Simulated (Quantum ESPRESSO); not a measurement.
**Convergence series on ZrO₂ (P2_1/c, 12 atoms in the cell)**

```xyz
12
Lattice="5.2540 0.0000 0.0000 0.0000 5.3295 0.0000 -0.8908 0.0000 5.3596" Properties=species:S:1:pos:R:3 pbc="T T T"
Zr     3.0981     5.1049     4.2362
Zr     1.2650     0.2246     1.1234
Zr     0.8196     2.4401     3.8032
Zr     3.5436     2.8894     1.5564
O     -0.3881     0.8862     4.5226
O      4.7512     4.4433     0.8370
O      4.3058     3.5510     3.5168
O      0.0573     1.7785     1.8428
O      2.8743     1.3719     0.1147
O      1.4889     3.9576     5.2449
O      1.9343     4.0367     2.5651
O      2.4289     1.2928     2.7945
```

Method: revPBE, PseudoDojo standard norm-conserving (PBE) pseudopotentials (plane waves; Quantum ESPRESSO).

The starting cell comes from a database of computed structures (which also holds hypothetical and non-ambient phases and stackings), without a prior relaxation at this level. Its lattice was rescaled by a random factor within 2.5 % of one. In the base run, with a pressure of about -7 GPa the cell is away from its equilibrium volume at this level.

Held fixed: ecutwfc = 85 Ry; occupations = smearing; smearing = fermi-dirac; degauss = 0.0036749 Ry; input_dft = revpbe; potentials = {Zr: Zr.upf, O: O.upf}; K_POINTS = automatic 3 3 3 0 0 0; conv_thr = 1e-09 Ry.

ΔF is the free energy per atom less that of the last row (1360 Ry).

```csv
ecutrho,ΔF (meV/atom),pressure (GPa),largest force (eV/Å),gap on the mesh (eV),iterations
170 Ry,-86.4,0.56,0.328,3.602,14
255 Ry,-0.58,-6.42,0.316,3.594,13
340 Ry,-0.01,-6.52,0.316,3.594,13
425 Ry,0.00,-6.52,0.316,3.594,13
510 Ry,0.00,-6.52,0.316,3.594,13
680 Ry,0.00,-6.52,0.316,3.594,13
850 Ry,0.00,-6.52,0.316,3.594,13
1020 Ry,0.00,-6.52,0.316,3.594,13
1360 Ry,0.00,-6.52,0.316,3.594,13
```

Energy within 2 meV/atom of the last row: from ecutrho = 255 Ry on; the one before it is off by 86 meV/atom.

Gap on the mesh within 0.02 eV of the last row: from ecutrho = 170 Ry on, the coarsest one. The value it settles on is 3.594 eV at this level of theory and with the other settings as held.

Gaps are taken between levels on the mesh.
